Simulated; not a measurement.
Take BN in the h-BN type structure (space group P6_3/mmc, No. 194; a = 2.506 Å, c = 6.614 Å; layered, stacked along the Cartesian z axis) as the base. Axes: x lies along a and z along c of the hexagonal cell.

The values are results of Kohn–Sham DFT with the PBE-D3(BJ) functional, run with PAW and 420 eV plane waves, scalar-relativistic without spin-orbit coupling, not measurements.

Modification: strain tensor (xx, yy, zz, yz, xz, xy) = (+0.88, −0.76, +1.24, −0.90, +1.73, +0.53) %; the atoms relax in the strained cell.

Predict the new largest internal atomic displacement, valley order, stress and energy relative to the base.

The largest internal atomic displacement is 0.024 Å; the valley order (the lowest conduction-band minima on the path, energy above the VBM, named in the base's zone) comes out as M (1/2, 1/2, 0) 4.20 eV; M (1/2, 0, 0) 4.21 eV; M (0, 1/2, 0) 4.29 eV; L (1/2, 1/2, 1/2) 4.51 eV; the stress (xx, yy, zz, yz, xz, xy; compression positive) comes out as (-6.16, 4.86, -0.30, -0.05, -0.21, -3.51) GPa; the energy increases by 3.9 meV/atom.

The levels and masses belong to the bands next to the band gap. No phonon test of stability was made.
